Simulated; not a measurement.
## V: 6 layers

Take V in the bcc (W type) structure (space group Im-3m, No. 229; a = 2.997 Å) as the base. Axes: x, y, z lie along the cube axes.

The change: a free-standing slab of 6 layers (6 atoms, 1 a layer) is cut normal to [110], with 15 Å of vacuum and the in-plane cell held at bulk.

Computed with plane-wave PAW DFT at the PBE level (unnamed code 420 eV), scalar-relativistic without spin-orbit coupling. Settings: 19×19×1 k-points, 0.05 eV Fermi–Dirac smearing, for the changed cell.

| quantity | base | changed | shift |
|---|---|---|---|
| layer's space group (with vacuum) | – | Cmme (No. 67) | – |
| band gap | zero | zero | – |
| excess energy per area of both faces (slab less bulk energy over the cell's area: twice a surface energy) (uncertain by up to 0.2 J/m²) | – | 4.9 J/m² | – |
| thickness between the outermost nuclei | – | 10.34 Å | – |
| change of the spacing d12 from its bulk value of 2.119 Å | – | -5.9 % | – |
| change of the spacing d23 from its bulk value of 2.119 Å | – | +0.2 % | – |

Slab and bulk use different k-meshes, which limits the precision of the excess energy. Stability against distortions was not tested. Starting moments died away, wholly or in part, for the base; another magnetic solution may exist. The final runs are not spin-polarised.
